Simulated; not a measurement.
A set of cells, compared by their band gap.

Cell A: MoS2 (P6₃/mmc), 6 atoms in the cell; spin state with PBE: run without spin, k-point mesh 12×12×4 on the run's own vectors.
```cif
data_Mo2S4
_chemical_formula_sum 'Mo2 S4'
_space_group_name_H-M_alt 'P 1'
_space_group_IT_number 1
_cell_length_a 3.14923
_cell_length_b 3.14923
_cell_length_c 12.09092
_cell_angle_alpha 90.000
_cell_angle_beta 90.000
_cell_angle_gamma 120.000
loop_
_space_group_symop_operation_xyz
  'x, y, z'
loop_
_atom_site_label
_atom_site_type_symbol
_atom_site_fract_x
_atom_site_fract_y
_atom_site_fract_z
_atom_site_occupancy
Mo1 Mo 0.33333 0.66667 0.25000 1
Mo2 Mo 0.66667 0.33333 0.75000 1
S1 S 0.33333 0.66667 0.62050 1
S2 S 0.66667 0.33333 0.12050 1
S3 S 0.33333 0.66667 0.87950 1
S4 S 0.66667 0.33333 0.37950 1
```

Cell B: WS2 (P6₃/mmc), 6 atoms in the cell; spin state with PBE: run without spin, k-point mesh 12×12×4 on the run's own vectors.
```xyz
6
Lattice="3.1543 0.0000 0.0000 -1.5771 2.7317 0.0000 0.0000 0.0000 12.1406" Properties=species:S:1:pos:R:3 pbc="T T T"
W      0.0000     1.8211     3.0351
W      1.5771     0.9106     9.1054
S      0.0000     1.8211     7.5308
S      1.5771     0.9106     1.4605
S      0.0000     1.8211    10.6800
S      1.5771     0.9106     4.6098
```

Computed with an electronic-structure code (plane waves, PAW), its PAW set soft_1, cutoff 500 eV. The structures are at rest with PBE+D3(BJ); other levels are single points on them. Neutral cells; Fermi-Dirac smearing of at most 0.05 eV in the solids, energies taken to zero width. The lattices are those relaxed with PBE+D3(BJ), so at other levels the solids can be strained. Cells are local rest points, mostly with their start's symmetry. The runs are scalar-relativistic, without spin-orbit coupling. The d electrons get no Hubbard U. A dispersion term ran beside these levels; it doesn't touch the electrons. Gaps are highest filled to lowest empty Kohn-Sham level on the run's k-point mesh, states of defects and surfaces included; edges off the mesh make the true gap smaller, and under 0.08 eV counts as none; a gap is called direct where the least direct separation is within 0.02 eV of it.

What does r2SCAN give for the band gap of each cell (eV)?


| cell | r2SCAN |
|---|---|
| A | 0.89 (indirect) |
| B | 1.00 (indirect) |

With r2SCAN the value of B exceeds that of A by 0.11 eV.

The program is a first-principles code.
